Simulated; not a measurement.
Point defect Cd interstitial in zinc-blende CdTe

Level of theory: PBE, PAW (plane waves to 420 eV). Cell: 216 sites, 3×3×3 repeats of a cell of 8 atoms; final energies on a Γ-point mesh. Site at the start: void with 4Cd nearest. Finite-size correction: monopole term and site-potential alignment. Dielectric constants: PBE linear response of the host. Host gap at this level: 0.58 eV. These values are not converged in cell size to better than tenths of an eV. PBE underestimates the host's gap, which shifts levels and can delocalise carriers. Spin–orbit coupling is left out, which matters for these heavy elements. Each state is the lowest found from its start.

Formation energies E_f are given with the Fermi level at the valence-band maximum. Chemical conditions: Cd-rich (Δμ(Cd) = 0.00 eV; only phases computed here count, gases as isolated molecules at 0 K); Te-rich (Δμ(Cd) = -0.93 eV; only phases computed here count, gases as isolated molecules at 0 K). Reference phases: Cd: hcp Cd.

The name describes the start; the neighbours show where the atoms ended.

Charges with a result: +2, +1. Others weren't obtained, and one of them could lie lower, also by skipping a charge.

```csv
charge,moment (μB),largest move off a lattice site (Å),neighbours of the last Cd atom of the defect at the end (Å),image correction with alignment (eV),"E_f, Cd-rich (eV)","E_f, Te-rich (eV)"
+2,not spin-polarised,0.26,"Cd 3.12, Cd 3.12, Cd 3.12, Cd 3.13",0.42,0.33,1.25
+1†,quenched,0.23,"Cd 3.09, Cd 3.09, Cd 3.10, Cd 3.10",0.15,–,–
```

† Not settled in this cell, so no level is given: charge +1: a level filled in part, carriers not clearly localised.

Starting moments that weren't kept: charge +1 began with 1 μB and ended with 0.0.

Not the lowest form: the same atoms on another site or from another start ended lower, by 0.44 eV at charge +2.

No usable result was obtained for charge 0.

Flagged in the runs: zone-centre sampling.
